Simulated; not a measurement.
CaO under load (space group R-3m), r2SCAN, rigid bands. Condition of this run: biaxial stress in (111) of -8.8 GPa (compression positive) (the target of the relaxation). Band gap 4.04 eV, N_c = 3.99e19 cm⁻³ and N_v = 3.43e19 cm⁻³ at 300 K, conductivity masses of 0.590 mₑ (electrons) and 1.29 mₑ (holes). Take k_BT = 0.02585 eV.

**Question.** A film of it is 3 nm thick. Estimate the confinement energies in an infinite well.

**Answer.** ħ²π²/(2m t²) = 0.376 eV·nm²/(m/mₑ × t²) gives 70.8 meV for electrons and 32.4 meV for holes, so the gap would widen to about 4.14 eV. Finite barriers and nonparabolic bands lower this, and with several valleys or bands the heaviest mass along the normal sets the lowest level, not this average.

**Question.** Find the intrinsic carrier density and the intrinsic Fermi level.

**Answer.** n_i = √(N_c N_v) exp(−E_g/2k_BT) = 3.70e19 × exp(−78.14) = 4.3e-15 cm⁻³. The level lies (k_BT/2) ln(N_v/N_c) = -2 meV from mid-gap (positive towards the conduction band). Each 0.1 eV added to the gap lowers n_i by a factor of 6.9.

**Question.** What thermal injection velocity √(2k_BT/πm) limits a ballistic channel?

**Answer.** 7.00e6 cm/s for electrons and 4.74e6 cm/s for holes, a ratio of √(m_h/m_e) = 1.48, for dilute carriers.

Rigid bands with the computed gap; masses take one relaxation time for all states. Spin-orbit coupling is left out; where it splits the top of the valence band, N_v and the p-type Seebeck coefficient come out somewhat high without it. Geometry: cell and atoms relaxed with PBEsol.
